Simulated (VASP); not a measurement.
## ZnS: stress against strain

ZnS (zinc blende, F-43m, 20.135 Å³/atom and stress up to 0.22 GPa in the relaxed cell, cube axes along x, y and z) under a strain ε along a cube axis (axis z), the other axes held. PBE in VASP (plane waves, PAW), 480 eV, 10×10×10 Γ-centred mesh, Gaussian smearing 0.05 eV; ions are relaxed, or left where forces stay under 0.02 eV/Å, within the symmetry of each cell. Stress is positive for a compressed cell.

Here s stands for strain and y for stress zz.

| strain (%) | stress zz (GPa) |
|---|---|
| -1.50 | 1.70 |
| -1.00 | 1.20 |
| -0.50 | 0.71 |
| 0.00 | 0.22 |
| 0.50 | -0.27 |
| 1.00 | -0.75 |
| 1.50 | -1.22 |
| 3.00 | ? |

The 7 complete rows are fitted with a straight line, y against s. Means: s 0, y 0.227. About the means, the sum of products is -6.8200 and the sum of squares of s is 7.0000; the slope is their ratio. Least squares gives y = 0.227 - 0.9743·s. Residuals (row less fit): 0.012, -0.001, -0.004, -0.007, -0.010, -0.003, 0.014; standard error 0.010 (degrees of freedom: 5). The slope gives the elastic constant C11 = 97.4 ± 0.4 GPa (± standard error of the fit, which holds the terms cut off).

Q: Predict the withheld y at s = 3.00 from the fit, and compare with the calculation.

A: y = 0.227 - 0.9743 × 3.0 = -2.696 GPa. The calculation gives -2.62 GPa, 0.076 GPa above the prediction (1.8 % of the range of y in the table). The row lies outside the fitted rows, so this is an extrapolation. From the scatter of the fitted rows alone, a prediction at this place has a standard error of 0.016 GPa, so the miss is 4.8 times that.

A polynomial of degree 2 through the 12 other runs of the series gives -2.61 there, so most of the miss is curvature that the fit leaves out. Rows are the converged runs of the series near zero and its far end, less any whose ions stayed unrelaxed beside relaxed ones; series whose fitted rows scatter by over a few per cent of the range, as at a crossing or softening among them, aren't shown in this form. Most that stay on the fit to the last digits aren't either.
